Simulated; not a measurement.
Results of PBE-D4 (plane waves, PAW) for spinel ZnAl₂O₄.

Numerical settings: plane-wave cutoff 520 eV, 8×8×8 k mesh, Fermi–Dirac smearing 0.01 eV, scalar-relativistic PAW data made under PBE.

Properties against volume:

Shape and atoms are relaxed at each volume.

| V (Å³/atom) | P (GPa) | direct gap at Γ (eV) |
|---|---|---|
| 9.155 | 8.79 | 4.329 |
| 9.345 | 4.17 | 4.174 |
| 9.536 | 0.01 | 4.024 |
| 9.727 | -3.74 | 3.877 |
| 9.918 | -7.11 | 3.734 |

A straight line through the gaps at Γ against ln V gives a volume deformation potential dE_g(Γ)/d ln V of -7.4 eV: the gap at Γ widens under compression.

Note: the bulk modulus comes from volumes at which shape and atoms were relaxed.
